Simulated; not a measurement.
SrTe, response to strain

The reference is SrTe in the rock salt structure (space group Fm-3m, No. 225).

```xyz
2
Lattice="0.0000 3.3595 3.3595 3.3595 0.0000 3.3595 3.3595 3.3595 0.0000" Properties=species:S:1:pos:R:3 pbc="T T T"
Sr     0.0000     0.0000     0.0000
Te     3.3595     3.3595     3.3595
```

Cartesian axes are those of the cell as printed.

Strains are applied to the cell and any free atomic positions relax.

Level of theory: PBE, PAW, cutoff 420 eV, no SOC.

Notes on the quantities. energy relative to the base: free energy F.

```json
[
 {"change": "base", "energy relative to the base": "0 meV/atom", "band gap": "1.78 eV", "volume per atom": "37.92 Å³", "smallest direct gap": "2.50 eV"},
 {"change": "tensor shear ε_xy = +1.71 %", "energy relative to the base": "+2.0 meV/atom", "band gap": "[?]", "volume per atom": "37.91 Å³", "smallest direct gap": "2.38 eV"},
 {"change": "tensor shear ε_xy = +2.00 %", "energy relative to the base": "+2.8 meV/atom", "band gap": "1.68 eV", "volume per atom": "37.90 Å³", "smallest direct gap": "2.36 eV"},
 {"change": "tensor shear ε_xy = +0.29 %", "energy relative to the base": "+0.1 meV/atom", "band gap": "1.77 eV", "volume per atom": "37.92 Å³", "smallest direct gap": "2.48 eV"},
 {"change": "tensor shear ε_xy = +1.14 %", "energy relative to the base": "+0.9 meV/atom", "band gap": "[?]", "volume per atom": "37.91 Å³", "smallest direct gap": "2.42 eV"},
 {"change": "tensor shear ε_xy = +0.86 %", "energy relative to the base": "+0.5 meV/atom", "band gap": "1.74 eV", "volume per atom": "37.91 Å³", "smallest direct gap": "2.44 eV"},
 {"change": "tensor shear ε_xy = +0.57 %", "energy relative to the base": "+0.2 meV/atom", "band gap": "[?]", "volume per atom": "37.92 Å³", "smallest direct gap": "2.46 eV"},
 {"change": "tensor shear ε_xy = +1.43 %", "energy relative to the base": "+1.4 meV/atom", "band gap": "1.71 eV", "volume per atom": "37.91 Å³", "smallest direct gap": "2.40 eV"}
]
```

Problem. Complete the table.

Solution. 
- tensor shear ε_xy = +1.71 %, band gap: 1.69 eV
- tensor shear ε_xy = +1.14 %, band gap: 1.73 eV
- tensor shear ε_xy = +0.57 %, band gap: 1.76 eV

With Te present, leaving out spin-orbit coupling can change the band edges. No phonon test of stability was made.
